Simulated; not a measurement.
The parent structure is an 8-atom supercell of TlBr in the CsCl type structure (space group Pm-3m, No. 221) at its relaxed geometry.

```
TlBr
1.0
    3.91453    -3.91453    -3.91453
   -3.91453     3.91453    -3.91453
    3.91453     3.91453     3.91453
Tl Br
4 4
Direct
  0.50000   0.50000   0.00000
  0.00000   0.00000   0.00000
  0.00000   0.50000   0.50000
  0.50000   0.00000   0.50000
  0.50000   0.50000   0.50000
  0.00000   0.00000   0.50000
  0.00000   0.50000   0.00000
  0.50000   0.00000   0.00000
```

All numbers come from an electronic-structure code, PBEsol, PAW, cutoff 420 eV, no spin-orbit coupling.

One neutral defect a cell, atoms relaxed at fixed cell.

One change was made to it. Results:

```csv
quantity,base,after
pressure,0.0 GPa,-1.2 GPa
```

Question: Name the change that was made.
(A) Tl on a Br site (antisite)
(B) Br on a Tl site (antisite)
(C) Fe on a Tl site, symmetric start

Answer: B, Br on a Tl site (antisite). For comparison, the pressure in the other runs: Fe on a Tl site, symmetric start gives -2.3 GPa; Tl on a Br site (antisite) gives -0.5 GPa.

In so small a cell the defect repeats every few ångströms: this is an ordered compound, not a dilute defect. The mesh was chosen for an insulator and is coarse for the gapless case. Defects with a symmetric start kept the site's symmetry and may sit on a saddle; the others started slightly shaken. Seeded moments were not kept for Br on a Tl site (antisite) and Tl on a Br site (antisite). No Hubbard U is applied and the magnetic state is the run's own (Tl3FeBr4 magnetic); other magnetic orders, which need larger cells, were not tried and can change the gap.
